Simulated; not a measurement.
**ZnS with two functionals, 5 layers**

Base system: ZnS in the zinc blende structure (space group F-43m, No. 216; a = 5.443 Å). Axes: x, y, z lie along the cube axes.

(Cell as relaxed with PBE.)

Levels (PAW, earlier PAW set): PBE (420 eV, without spin-orbit coupling); r2SCAN (500 eV, no SOC).

Each level relaxes its own structure.

```tsv
base	PBE	r2SCAN
volume per atom	20.16 Å³	19.58 Å³
lattice parameter a	5.443 Å	5.390 Å
band gap	2.01 eV	2.70 eV
```

It is then changed as follows: a free-standing slab of 5 layers (10 atoms, 2 a layer) is cut normal to [110], with 15 Å of vacuum and the in-plane cell held at bulk.

| quantity | PBE | r2SCAN |
|---|---|---|
| band gap | 2.34 eV | … |
| shift of the gap caused by the change | +0.32 eV | … |
| excess energy per area of both faces (slab less bulk energy over the cell's area: twice a surface energy) | 0.84 J/m² | … |
| valence-band top at Γ (three highest levels, from the VBM) | 0.00, -0.19, -0.23 eV | … |
| gap character | direct at Γ | … |

Problem. Given the PBE results, estimate those of r2SCAN.

Solution. 
- band gap, r2SCAN: 2.94 eV
- shift of the gap caused by the change, r2SCAN: +0.24 eV
- excess energy per area of both faces (slab less bulk energy over the cell's area: twice a surface energy), r2SCAN: 1.10 J/m²
- valence-band top at Γ (three highest levels, from the VBM), r2SCAN: 0.00, -0.19, -0.23 eV
- gap character, r2SCAN: direct at Γ

PBE's band gap lies 0.60 eV below r2SCAN's; PBE's shift of the gap caused by the change lies 0.086 eV above r2SCAN's; PBE's excess energy per area of both faces lies 0.266 J/m² below r2SCAN's; the two agree on the valence-band top at Γ and gap character. Neither level is exact; r2SCAN is the comparison here, not a measurement.

Slab and bulk use different k-meshes, which limits the precision of the excess energy. Whether these cells are dynamically stable was not tested. Labels are those of the standard path for the cell's own space group.
